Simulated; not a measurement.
This concerns the energy of the reaction as written. Reaction: cell B → cell A. The sign is products less reactants.

Cell A: a cell of composition Ti53Al, 4.51 g/cm³, lattice held at the given values, so it may be under stress; spin state with PBE: run without spin, k-point mesh 4×4×4.
```
CELL_PARAMETERS angstrom
      9.81000     0.00000     0.00000
      0.00000     9.81000     0.00000
      0.00000     0.00000     9.81000
ATOMIC_POSITIONS crystal
  Al 0.00000 0.00000 0.00000
  Ti 0.16709 0.16709 0.16709
  Ti 0.00000 0.00000 0.34109
  Ti 0.16920 0.16920 0.50000
  Ti 0.00000 0.00000 0.65891
  Ti 0.16709 0.16709 0.83291
  Ti 0.00000 0.34109 0.00000
  Ti 0.16920 0.50000 0.16920
  Ti 0.00000 0.32941 0.32941
  Ti 0.16107 0.50000 0.50000
  Ti 0.00000 0.32941 0.67059
  Ti 0.16920 0.50000 0.83080
  Ti 0.00000 0.65891 0.00000
  Ti 0.16709 0.83291 0.16709
  Ti 0.00000 0.67059 0.32941
  Ti 0.16920 0.83080 0.50000
  Ti 0.00000 0.67059 0.67059
  Ti 0.16709 0.83291 0.83291
  Ti 0.34109 0.00000 0.00000
  Ti 0.50000 0.16920 0.16920
  Ti 0.32941 0.00000 0.32941
  Ti 0.50000 0.16107 0.50000
  Ti 0.32941 0.00000 0.67059
  Ti 0.50000 0.16920 0.83080
  Ti 0.32941 0.32941 0.00000
  Ti 0.50000 0.50000 0.16107
  Ti 0.33481 0.33481 0.33481
  Ti 0.50000 0.50000 0.50000
  Ti 0.33481 0.33481 0.66519
  Ti 0.50000 0.50000 0.83893
  Ti 0.32941 0.67059 0.00000
  Ti 0.50000 0.83080 0.16920
  Ti 0.33481 0.66519 0.33481
  Ti 0.50000 0.83893 0.50000
  Ti 0.33481 0.66519 0.66519
  Ti 0.50000 0.83080 0.83080
  Ti 0.65891 0.00000 0.00000
  Ti 0.83291 0.16709 0.16709
  Ti 0.67059 0.00000 0.32941
  Ti 0.83080 0.16920 0.50000
  Ti 0.67059 0.00000 0.67059
  Ti 0.83291 0.16709 0.83291
  Ti 0.67059 0.32941 0.00000
  Ti 0.83080 0.50000 0.16920
  Ti 0.66519 0.33481 0.33481
  Ti 0.83893 0.50000 0.50000
  Ti 0.66519 0.33481 0.66519
  Ti 0.83080 0.50000 0.83080
  Ti 0.67059 0.67059 0.00000
  Ti 0.83291 0.83291 0.16709
  Ti 0.66519 0.66519 0.33481
  Ti 0.83080 0.83080 0.50000
  Ti 0.66519 0.66519 0.66519
  Ti 0.83291 0.83291 0.83291
```

Cell B: a supercell of 54 sites of Ti (hcp, P6₃/mmc) with Al on a Ti site (12 Ti at 2.86–2.91 Å); spin state with PBE: run without spin, k-point mesh 5×5×3.
```xyz
54
Lattice="8.8187 0.0000 0.0000 -4.4094 7.6372 0.0000 0.0000 0.0000 13.9609" Properties=species:S:1:pos:R:3 pbc="T T T"
Al     0.0000     0.0000     0.0000
Ti     0.0000     1.6787     2.3150
Ti     0.0000     0.0000     4.6234
Ti     0.0000     1.6944     6.9805
Ti     0.0000     0.0000     9.3375
Ti     0.0000     1.6787    11.6460
Ti    -1.4784     2.5102     0.0000
Ti    -1.4728     4.2412     2.3171
Ti    -1.4652     2.5478     4.6505
Ti    -1.4665     4.2448     6.9805
Ti    -1.4652     2.5478     9.3105
Ti    -1.4728     4.2412    11.6438
Ti     5.8441     5.1018     0.0000
Ti    -2.9556     6.7979     2.3150
Ti     5.8832     5.0944     4.6505
Ti    -2.9420     6.7901     6.9805
Ti     5.8832     5.0944     9.3105
Ti    -2.9556     6.7979    11.6460
Ti     2.9131     0.0252     0.0000
Ti     2.9588     1.7083     2.3492
Ti     2.9390    -0.0049     4.6505
Ti     2.9339     1.6939     6.9805
Ti     2.9390    -0.0049     9.3105
Ti     2.9588     1.7083    11.6117
Ti     1.4784     2.5102     0.0000
Ti     1.4728     4.2412     2.3171
Ti     1.4652     2.5478     4.6505
Ti     1.4665     4.2448     6.9805
Ti     1.4652     2.5478     9.3105
Ti     1.4728     4.2412    11.6438
Ti     0.0000     5.0915     0.0000
Ti     0.0000     6.7922     2.3171
Ti     0.0000     5.0915     4.6459
Ti     0.0000     6.7849     6.9805
Ti     0.0000     5.0915     9.3151
Ti     0.0000     6.7922    11.6438
Ti     5.9056     0.0252     0.0000
Ti     5.8599     1.7083     2.3492
Ti     5.8797    -0.0049     4.6505
Ti     5.8848     1.6939     6.9805
Ti     5.8797    -0.0049     9.3105
Ti     5.8599     1.7083    11.6117
Ti     4.4094     2.5457     0.0000
Ti     4.4094     4.2207     2.3492
Ti     4.4094     2.5457     4.6730
Ti     4.4094     4.2495     6.9805
Ti     4.4094     2.5457     9.2880
Ti     4.4094     4.2207    11.6117
Ti     2.9746     5.1018     0.0000
Ti     2.9556     6.7979     2.3150
Ti     2.9356     5.0944     4.6505
Ti     2.9420     6.7901     6.9805
Ti     2.9356     5.0944     9.3105
Ti     2.9556     6.7979    11.6460
```

Computed with an electronic-structure code (plane waves, PAW), its PAW set soft_1, cutoff 420 eV, 500 eV for r2SCAN. The structures are at rest with PBE, within the held lattices; other levels are single points on them. Neutral cells; Fermi-Dirac smearing of at most 0.10 eV in the solids, energies taken to zero width. The lattices are those relaxed with PBE or held as stated, so at other levels the solids can be strained, which adds to the spread. Larger cells are relaxed from a start prepared with the learned potential CHGNet, on a coarser mesh till forces fall under 0.03 eV/Å, which some starts already meet. A dispersion term (D3(BJ), or D4 for r2SCAN) was computed beside these levels and is taken off wherever the name lacks it. Space groups of crystals are read within 0.01 Å. No zero-point or thermal terms. Cells are local rest points, mostly with their start's symmetry. No correction for cell size. The cells' k-point meshes differ in density, so the last digit is unsettled. Cell A has symmetry Pm-3m within 0.02 Å and got no random move, so less symmetric positions, which may lie lower, weren't tried. Cell B has symmetry P-6m2 within 0.02 Å and got no random move, so less symmetric positions, which may lie lower, weren't tried.

Task: Estimate the value that PBE returns for this input.

Result: 5.74 eV, for cell B → cell A.

Task: How does the value move with the functional?

Result: 
```tsv
Method	value (eV)	less PBE
r2SCAN	6.93	1.19
```

The levels shown span 1.19 eV, from PBE (5.74) to r2SCAN (6.93).

The program is a first-principles code.
